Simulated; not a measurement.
Surface energy of the (111) surface of fcc Ag in its 1x1 cell, outermost plane spacing 2.40 Å in the ideal cut, worked from total energies, which count from the potentials' own zero.

Method: PBE (plane waves to 420 eV, PAW).

Set-up: 2 atoms, 2.4 Å thick at the start (thin: gaps and levels are the slab's own); mesh 15x15x1; 0.1 eV smearing; dipole correction on; all atoms relaxed; held to the start's symmetry, so lower structures may exist; no spin, no spin-orbit, no U.

```tsv
quantity	value
slab, Ag2	-15180.4177 eV
bulk cell, Ag, on the slab's in-plane mesh	-7590.5517 eV
area of one face	7.452 Å²
```

What surface energy follows, as the mean over the slab's two faces?

the slab holds N = 2 bulk cells, so E(slab) − N·E(bulk) = 0.686 eV. Divided by 2A = 14.90 Å² this is 46.0 meV/Å², and with 1 eV/Å² = 16.02 J/m², γ = 0.74 J/m².
